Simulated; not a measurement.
GaP under load (space group R3m), PBEsol with spin-orbit coupling, rigid bands. Condition of this run: uniaxial stress along [111] of 1 GPa (compression positive) (the target of the relaxation). Band gap 1.39 eV, N_c = 4.04e19 cm⁻³ and N_v = 1.17e19 cm⁻³ at 300 K, conductivity masses of 0.346 mₑ (electrons) and 0.420 mₑ (holes). Take k_BT = 0.02585 eV.

Problem. What built-in voltage has an abrupt junction with N_A = 1e16 and N_D = 1e17 cm⁻³, all dopants ionised?

Solution. V_bi = E_g/e − (k_BT/e) ln(N_c N_v/(N_A N_D)) = 1.39 − 0.02585 × 13.07 = 1.05 V, for the computed gap.

Problem. A film of it is 5 nm thick. Estimate the confinement energies in an infinite well.

Solution. ħ²π²/(2m t²) = 0.376 eV·nm²/(m/mₑ × t²) gives 43.5 meV for electrons and 35.8 meV for holes, so the gap would widen to about 1.47 eV. Finite barriers and nonparabolic bands lower this, and with several valleys or bands the heaviest mass along the normal sets the lowest level, not this average.

Problem. Find the intrinsic carrier density and the intrinsic Fermi level.

Solution. n_i = √(N_c N_v) exp(−E_g/2k_BT) = 2.17e19 × exp(−26.88) = 4.6e7 cm⁻³. The level lies (k_BT/2) ln(N_v/N_c) = -16 meV from mid-gap (positive towards the conduction band). Each 0.1 eV added to the gap lowers n_i by a factor of 6.9.

Rigid bands with the computed gap; masses take one relaxation time for all states.
